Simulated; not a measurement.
A user runs the unnamed code on the (110) slab of Hf (cut from a parent of space group no. 194; 10 atoms in the cell) and asks whether the run is sound. The aim is a self-consistent single point with DFT, PBE, plane waves, PAW files.

Cell that was meant: a = 5.0839 Å, b = 5.5719 Å, c = 22.3848 Å, α = 90.00°, β = 90.00°, γ = 90.00°.

Part of the input:

Unnamed-code input:
```yaml
    - { symbol: Hf, position: [0.25000000, 0.25000000, 0.57130700] }
    - { symbol: Hf, position: [0.75000000, 0.41666700, 0.64261500] }
    - { symbol: Hf, position: [0.25000000, 0.75000000, 0.64261500] }
basis:
  ecutrho_ratio: 1
kpoints:
  mp_grid:
    grid: [4, 3, 1]
```

Output (repeated stretches shortened):

```
WARN basis.ecutwfc = 420 eV, the default
WARN basis.ecutrho_ratio = 1 (ecutrho = 420 eV) is below the records' recommended cutoff
   [... lines left out ...]
Bands: 156, of which v1, the nominal top of the filled ones, is band 130 counted from 1 (129 counted from 0)
Symmetry: 8 space group operations
Space group: Pmma (ITA 51), of the structure as read, at distance tolerance 8.6e-5 Å
k-points: 6 of 12
Initial density: superposition of atomic densities (neutral atoms: chi_scale 0, normalization atom)
Initial wavefunctions: pseudopotential atomic-orbital guess
Eigensolver: davidson
Functional: x = pbe(κ = 0.804, μ = 0.2195149727645171), c = pbe(β = 0.06672455060314922)
SCF iter   1: F=—  HF=-157226.660270 eV  |F-HF|=—  |Δ(HF+E_count)|=         —  Δρ=3.10e-2  dr2=7.06e1  ethr=3.10e-3  ⟨swp⟩=5.7  Hψ=2987  notcnv=0
all-band conjugate gradients solve this SCF's bands
preconditioner: auto → LDOS
SCF iter   2: F=—  HF=-157224.189744 eV  |F-HF|=—  |Δ(HF+E_count)|=    2.47e0  S|Δr|=    0.00e0  Δρ=3.24e-2  dr2=8.61e1  ethr=3.10e-3  ⟨swp⟩=3.3  Hψ=2025  notcnv=0  defer=70
   [... lines left out ...]
SCF iter  11: F=—  HF=-157219.813299 eV  |F-HF|=—  |Δ(HF+E_count)|=   2.24e-6  S|Δr|=    0.00e0  Δρ=1.23e-5  dr2=1.57e-6  ethr=5.16e-10  ⟨swp⟩=3.5  Hψ=2198  notcnv=0  defer=55
SCF iter  12: F=—  HF=-157219.813299 eV  |F-HF|=—  |Δ(HF+E_count)|=   1.52e-7  S|Δr|=    0.00e0  Δρ=3.22e-6  dr2=1.03e-7  ethr=5.16e-10  ⟨swp⟩=2.0  Hψ=1690  notcnv=0  defer=55
SCF iter  13: F=-157219.813299 eV  HF=-157219.813299 eV  |F-HF|=1.34e-9  |Δ(HF+E_count)|=   5.28e-8  S|Δr|=    0.00e0  Δρ=1.36e-6  dr2=1.55e-8  ethr=3.85e-11  ⟨swp⟩=16.8  Hψ=5892  notcnv=0
SCF 1 converged in 13 iterations: F = -157219.813299 eV  dr2 = 1.55e-8
Stability not checked (fill_not_monotonic)
Free energy (F): -157219.813299 eV
Internal energy: -157219.885839 eV  (E = F + TS)
E sigma→0 (E₀):  -157219.837479 eV
Entropy (-TS):   0.072540 eV (7.254 meV/atom)
Fermi energy:    4.416565 eV
--- Forces (eV/Å), atoms counted from 1 ---
  atom   1  Hf     0.00000000    -0.80813316     1.26467408
  atom   2  Hf    -0.00000000     0.80813316     1.26467408
  atom   3  Hf    -0.00000000     0.29189710     0.09873477
   [... lines left out ...]
  P = ⅓ Tr σ = 3.4760 GPa (34.760 kbar)
  The stress holds the Pulay correction, which leaves out the density cutoff's part. Without it, at fixed plane waves, as pw.x and ABINIT print it …
settings of this run that can trade accuracy for cost: basis.ecutrho_ratio < 4. Do not mix this run's numbers with those of runs without the same settings …
```

### Question
Is this run sound? If not, what is wrong?

### Answer
The run is not sound. The fault is a density cutoff or grid that is too coarse. The charge density holds wave vectors up to twice those of the orbitals (four times the energy cutoff), and augmentation charges need more still. To fix it, restore the density cutoff. The run converged in 13 iterations without an error; against the sound input the free energy drops by 470 meV/atom and the largest force goes from 1.141 to 1.501 eV/Å. The full log also holds (shortened here): “WARN basis.ecutrho_ratio = 1 (ecutrho = 420 eV) is below the records' recommended cutoff”.

An input that runs soundly differs in these lines (not the only fix; some lines may just follow from the change or write a value another way):
```diff
-basis:
-  ecutrho_ratio: 1
```

With that input, the run converged in 11 iterations: free energy E − TS (on the zero of these files) -157215.1117 eV; Fermi level (on the code's own zero) 4.45 eV; pressure averaged over the cell with its vacuum -2.42 GPa; largest force (vector length) 1.141 eV/Å (DFT, PBE, plane waves, PAW files).

On the sound input: the starting cell comes from a database of computed structures (which also holds hypothetical and non-ambient phases and stackings), without a prior relaxation at this level. The slab is cut from that crystal, and its faces are unrelaxed. Its lattice was rescaled in the plane by a random factor within 2.5 % of one. Spin-orbit coupling is off. Forces in this geometry exceed 1 eV/Å. Without a gap this mesh is coarse (it stands for a supercell whose shortest in-plane vector is 17 Å).
